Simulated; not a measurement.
The starting structures come from a database of crystals and need not be the phases stable at ambient conditions.

By PBEsol, the system below comes out a metal.

Number of open channels a spin (the run has no spin polarisation) at the Fermi level over the two-dimensional zone of Pt (Im-3m, bcc (W type), not sure to be the ambient phase, 1 atom a cell, 15.9 Å³ an atom, -11 GPa at this level), current along the normal of (001), in fractions of the in-plane reciprocal vectors; no spin-orbit coupling.

The numbers are results of PBEsol (plane waves, PAW), not measurements.

```
|442244422222666966622222444224|
|422222244422666666622444222222|
|442224444446666666664444442224|
|442244444488666666688444444224|
|442444444484866666848444444424|
|424444444444466666444444444442|
|024444444444444444444444444442|
|022248844444444444444444884222|
|022668444448844444884444486622|
|066666844448868886884444866666|
|866666666444888888844466666666|
|496666666444888888844466666669|
|866666666444888888844466666666|
|866666664444688888644446666666|
|022668444448844444884444486622|
|022248844444444444444444884222|
|024444444444444444444444444442|
|024444444444446664444444444442|
|442444444484866666848444444424|
|442244444488666666688444444224|
|442224444446666666664444442224|
|422222444426666666662444422222|
|442244422222666966622222444224|
|444444440000088488000004444444|
```
Scale: ten equal steps from 0 (start of '0') to 5 (end of '9'), in the order '0123456789'; x runs from -0.500 to 0.467, y from -0.500 (bottom) to 0.467 (top).

**Question.** The cell's area is 10.04 Å². Estimate the mean number of channels and the conductance per area of one spin.

**Answer.** Mean 2.26 channels, 2 % of the zone closed; G/A = 3.874 × 10⁻⁵ S × 2.26 / 10.04 Å² = 0.87 × 10¹⁵ S/m².
